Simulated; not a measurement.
Consider the strain energy of Hf, cell A over cell B. The value is E(A) − E(B), in meV per atom.

A: Hf (hcp, P6₃/mmc), 2 atoms in the cell, strained: lattice held at the given values, k-point mesh 16×16×9 on the run's own vectors.
```xyz
2
Lattice="3.2562 0.0000 0.0000 -1.6281 2.8200 0.0000 0.0000 0.0000 4.9694" Properties=species:S:1:pos:R:3 pbc="T T T"
Hf     0.0000     1.8800     1.2423
Hf     1.6281     0.9400     3.7270
```

B: Hf (hcp, P6₃/mmc), 2 atoms in the cell, k-point mesh 24×24×12 on the run's own vectors.
```
CELL_PARAMETERS angstrom
      3.20450     0.00000     0.00000
     -1.60225     2.77518     0.00000
      0.00000     0.00000     5.07234
ATOMIC_POSITIONS crystal
  Hf 0.33333 0.66667 0.25000
  Hf 0.66667 0.33333 0.75000
```

Computed with an electronic-structure code (plane waves, PAW), the program's default PAW set, cutoff 420 eV, 500 eV for r2SCAN. The structures are at rest with PBE, within the held lattices; other levels are single points on them. Neutral cells; Fermi-Dirac smearing of at most 0.10 eV in the solids, energies taken to zero width. The lattices are those relaxed with PBE or held as stated, so at other levels the solids can be strained, which adds to the spread. A dispersion term (D3(BJ), or D4 for r2SCAN) was computed beside these levels and is taken off wherever the name lacks it. No zero-point or thermal terms. The runs are scalar-relativistic, without spin-orbit coupling.

Question: Give the value at the level PBE.

Answer: 8 meV/atom for A less B, so Hf (hcp, P6₃/mmc) (B) lies lower.

Question: How does the value move with the functional?

Answer: 
| Method | value (meV/atom) | less PBE |
|---|---|---|
| r2SCAN | 9 | 1 |

The levels span only 1 meV/atom, too little to tell them apart.

The program is a quantum-chemistry and plane-wave code.
